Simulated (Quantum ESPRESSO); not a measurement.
Quantum ESPRESSO run on SrLaMg6 (P1, 8 atoms in the cell): self-consistent single point.

Method of the run: PBEsol, GBRV 1.5 ultrasoft (PBESOL) pseudopotentials (plane waves; Quantum ESPRESSO).

```xyz
8
Lattice="5.4531 0.0000 0.0000 0.0000 3.5926 5.8283 0.0000 -3.5926 5.8283" Properties=species:S:1:pos:R:3 pbc="T T T"
Sr     2.7427     0.0144     7.5727
La     0.0125    -0.0448     9.9785
Mg    -0.0220     1.8283     6.7919
Mg     0.0499    -1.8747     6.8195
Mg    -0.0621     0.0572     4.0256
Mg     2.7121     1.8243     4.8532
Mg     2.7760    -1.8036     4.7875
Mg     2.6972    -0.0011     1.7976
```

Reference input (self-consistent single point, DFT, PBEsol, plane waves, GBRV 1.5 ultrasoft (PBESOL) pseudopotentials): ecutwfc = 40 Ry; ecutrho = 200 Ry; occupations = smearing; smearing = gauss; degauss = 0.0036749 Ry; potentials = {Sr: sr_pbesol_v1.uspp.F.UPF, La: la_pbesol_v1.uspp.F.UPF, Mg: mg_pbesol_v1.4.uspp.F.UPF}; K_POINTS = automatic 4 3 3 0 0 0; conv_thr = 1e-09 Ry; mixing_beta = 0.4. This run's input differs from it in these lines:

```diff
@@ -15,5 +15,3 @@
  ecutrho = 200,
- occupations = 'smearing',
- smearing = 'gauss',
- degauss = 0.0036749,
+ occupations = 'tetrahedra_opt',
 /
```

Log, with long lists cut:

```
     Self-consistent Calculation

     iteration #  1     ecut=    40.00 Ry     beta= 0.40

     negative rho (up, down):  1.205E-01 0.000E+00

     total energy              =    -922.33315021 Ry
     estimated scf accuracy    <       1.69196027 Ry

     iteration #  2     ecut=    40.00 Ry     beta= 0.40

     negative rho (up, down):  1.236E-01 0.000E+00

     total energy              =    -922.79632500 Ry
     estimated scf accuracy    <       1.54184817 Ry

     iteration #  3     ecut=    40.00 Ry     beta= 0.40

     negative rho (up, down):  1.274E-01 0.000E+00

     total energy              =    -922.87239272 Ry
     estimated scf accuracy    <       0.14087876 Ry

   [... 9 blocks of this kind left out ...]

     iteration # 13     ecut=    40.00 Ry     beta= 0.40

     negative rho (up, down):  1.239E-01 0.000E+00

     total energy              =    -922.90672071 Ry
     estimated scf accuracy    <          2.1E-09 Ry

     iteration # 14     ecut=    40.00 Ry     beta= 0.40

     negative rho (up, down):  1.239E-01 0.000E+00
     End of self-consistent calculation

     the Fermi energy is     6.1489 ev

!    total energy              =    -922.90672071 Ry
     estimated scf accuracy    <          1.5E-10 Ry

     convergence has been achieved in  14 iterations

     negative rho (up, down):  1.239E-01 0.000E+00

     Forces acting on atoms (cartesian axes, Ry/au):

     atom    1 type  1   force =    -0.00017574   -0.00444301    0.00403722
     atom    2 type  2   force =     0.00022083    0.00760569   -0.01211801
     atom    3 type  3   force =     0.00259194   -0.00173220    0.01427690
     atom    4 type  3   force =    -0.00377985    0.00317964    0.00984034
     atom    5 type  3   force =     0.00296803   -0.00529485    0.00345547
     atom    6 type  3   force =     0.00097585    0.00084291   -0.01027717
   [... lines left out ...]
     Total force =     0.028180     Total SCF correction =     0.000026
   [... lines left out ...]

     negative rho (up, down):  1.239E-01 0.000E+00
          total   stress  (Ry/bohr**3)                   (kbar)     P=       -8.18
  -0.00006535  -0.00000273  -0.00000011           -9.61       -0.40       -0.02
  -0.00000273  -0.00004569  -0.00000441           -0.40       -6.72       -0.65
  -0.00000011  -0.00000441  -0.00005576           -0.02       -0.65       -8.20

   JOB DONE.
```

The run converged in 14 iterations. Against the reference run the free energy goes up by 6.0 meV/atom, the pressure moves little (-0.88 to -0.82 GPa) and the largest force moves little (0.375 to 0.376 eV/Å). The energy shift mostly reflects the coarse 4 × 3 × 3 k-mesh: in a metal, smearing and tetrahedra integrate the partly filled bands differently, and the gap between them should shrink on denser meshes. The full log also holds: “c_bands:  3 eigenvalues not converged”.

The starting cell comes from a database of computed structures (which also holds hypothetical and non-ambient phases and stackings), without a prior relaxation at this level. Its atoms were displaced at random from the sites of space group no. 38.

Cost on one core of a shared machine: roughly 4 min.
